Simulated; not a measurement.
Start of a relaxation of hcp Ti (1 0 0) on rutile SnO2 (1 0 1) (film strained to the substrate, started from cuts of the bulks and a machine-learned relaxation; slabs Sn10O20 and Ti16, which can lie off the formulas), prepared with a machine-learned potential:…

```
CELL_PARAMETERS angstrom
      5.81304     0.00000     0.05344
      0.00000     4.82742    -0.07406
      2.17204     1.20187    23.69017
ATOMIC_POSITIONS crystal
  Sn 0.15404 0.05623 0.03976
  Sn 0.55558 0.41746 0.05597
  O  0.88052 0.61729 0.07702
  O  0.77460 0.47290 0.93260
  O  0.39233 0.78163 0.08614
  O  0.24426 0.49385 0.93574
  Sn 0.36532 0.94113 0.16663
  Sn 0.87214 0.44137 0.16462
  O  0.14412 0.62865 0.19987
  O  0.10300 0.15571 0.12942
  O  0.64972 0.74557 0.19920
  O  0.59782 0.24838 0.13520
  Sn 0.63320 0.92182 0.27956
  Sn 0.13189 0.42236 0.27940
  O  0.40837 0.60646 0.31387
  O  0.35338 0.11648 0.24624
  O  0.91121 0.72715 0.31362
  O  0.85605 0.23753 0.24523
  Sn 0.90186 0.90128 0.39325
  Sn 0.39485 0.40436 0.39341
  O  0.67100 0.58697 0.42369
  O  0.61337 0.09309 0.36090
  O  0.17133 0.69136 0.43028
  O  0.11787 0.21828 0.35970
  Sn 0.15037 0.81400 0.52003
  Sn 0.73697 0.43108 0.50199
  O  0.11705 0.42519 0.62828
  O  0.88329 0.05465 0.47441
  O  0.59208 0.43908 0.62888
  O  0.39397 0.20907 0.49128
  Ti 0.85419 0.68813 0.65016
  Ti 0.36099 0.73825 0.63369
  Ti 0.87190 0.17744 0.59661
  Ti 0.36296 0.24488 0.57369
  Ti 0.58103 0.70127 0.76315
  Ti 0.08577 0.70359 0.75967
  Ti 0.57806 0.17702 0.69618
  Ti 0.09061 0.18183 0.69597
  Ti 0.27965 0.72163 0.86553
  Ti 0.79691 0.73130 0.86564
  Ti 0.30628 0.20057 0.80295
  Ti 0.81060 0.20687 0.80004
  Ti 0.97224 0.61163 0.99551
  Ti 0.49481 0.74714 0.96353
  Ti 0.01231 0.16951 0.92266
  Ti 0.51031 0.22993 0.91458
```

The numbers are results of PBE (plane waves to 420 eV, PAW), not measurements. No spin–orbit coupling; the runs are not spin-polarised. Its k-point mesh 5×6×1, Fermi–Dirac width 0.05 eV.

Held fixed: cell quantities a, b, gamma; free forces relaxed under 0.04 eV/Å.

Q: What does it relax into, and how much energy is released?

A: The energy falls by 3.892 eV, and the end has space group P1.

```
CELL_PARAMETERS angstrom
      5.81275     0.00042    -0.07848
      0.00038     4.82686     0.10449
      1.61107     2.11711    26.23084
ATOMIC_POSITIONS crystal
  Sn 0.24444 0.00180 0.99954
  Sn 0.37762 0.47273 0.08432
  O  0.75804 0.57389 0.00990
  O  0.75056 0.36105 0.92147
  O  0.36836 0.86528 0.10599
  O  0.24950 0.38086 0.92028
  Sn 0.36035 0.99561 0.17634
  Sn 0.85993 0.47961 0.18031
  O  0.13136 0.69381 0.21146
  O  0.12051 0.29035 0.14119
  O  0.64969 0.78375 0.20760
  O  0.60045 0.31894 0.14276
  Sn 0.65758 0.93542 0.28062
  Sn 0.15759 0.43549 0.28062
  O  0.43315 0.62352 0.31209
  O  0.38536 0.16192 0.24694
  O  0.92976 0.70894 0.31433
  O  0.88198 0.24740 0.24918
  Sn 0.95478 0.87540 0.38490
  Sn 0.45518 0.39124 0.38095
  O  0.71469 0.55198 0.41849
  O  0.66542 0.08715 0.35366
  O  0.19454 0.58056 0.42006
  O  0.18378 0.17712 0.34979
  Sn 0.06989 0.86911 0.56143
  Sn 0.93747 0.39826 0.47689
  O  0.06500 0.49020 0.64072
  O  0.94690 0.00560 0.45527
  O  0.56387 0.50997 0.63952
  O  0.55635 0.29712 0.55110
  Ti 0.80509 0.77270 0.66118
  Ti 0.30780 0.76280 0.66564
  Ti 0.81276 0.34546 0.58930
  Ti 0.32753 0.28569 0.60156
  Ti 0.53883 0.70156 0.76372
  Ti 0.03260 0.69694 0.76524
  Ti 0.55504 0.20642 0.69936
  Ti 0.04366 0.20212 0.70046
  Ti 0.27086 0.66885 0.86053
  Ti 0.75937 0.66454 0.86163
  Ti 0.28203 0.17398 0.79576
  Ti 0.77583 0.16930 0.79729
  Ti 0.98689 0.58508 0.95946
  Ti 0.50166 0.52544 0.97173
  Ti 0.00671 0.10814 0.89537
  Ti 0.50944 0.09828 0.89983
```
